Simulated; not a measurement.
**How far PBE-D3(BJ) and r2SCAN+rVV10 part for InSe, pressure 30 GPa**

Take InSe (space group R3m, No. 160; a = 4.0369 Å, c = 24.9026 Å (hexagonal axes); layered, stacked along the Cartesian z axis) as the base.

(Cell as relaxed with PBE-D3(BJ).)

Levels (PAW, earlier PAW set): PBE-D3(BJ) (420 eV, scalar-relativistic without spin-orbit coupling); r2SCAN+rVV10 (500 eV, scalar-relativistic without spin-orbit coupling).

Each level relaxes its own structure.

| base | PBE-D3(BJ) | r2SCAN+rVV10 |
|---|---|---|
| volume per atom | 29.29 Å³ | 29.44 Å³ |
| lattice parameter a | 4.037 Å | 4.020 Å |
| band gap | 0.30 eV | 0.80 eV |

Modification: cell and atoms relaxed at a pressure of 30 GPa.

| quantity | PBE-D3(BJ) | r2SCAN+rVV10 |
|---|---|---|
| band gap | zero | 0.32 eV |
| shortest interatomic distance | 2.487 Å | 2.475 Å |
| c/a ratio | 6.525 | 6.413 |

They disagree on the band gap; PBE-D3(BJ)'s shortest interatomic distance lies 0.012 Å above r2SCAN+rVV10's (0.5 %); PBE-D3(BJ)'s c/a ratio lies 0.112 above r2SCAN+rVV10's. Neither level is exact; r2SCAN+rVV10 is the comparison here, not a measurement.

The mesh was chosen for an insulator and is coarse for the gapless case. Load acts through the strain it causes; cell and atoms are relaxed under it. Whether these cells are dynamically stable was not tested. The layered R3m structure is kept at 30 GPa, where it is hypothetical: real InSe turns to a metallic rock-salt phase well below this pressure. Competing high-pressure phases were not computed. All final runs are without spin polarisation. A zero or small gap of InSe can be the functional's error rather than a property of the material.
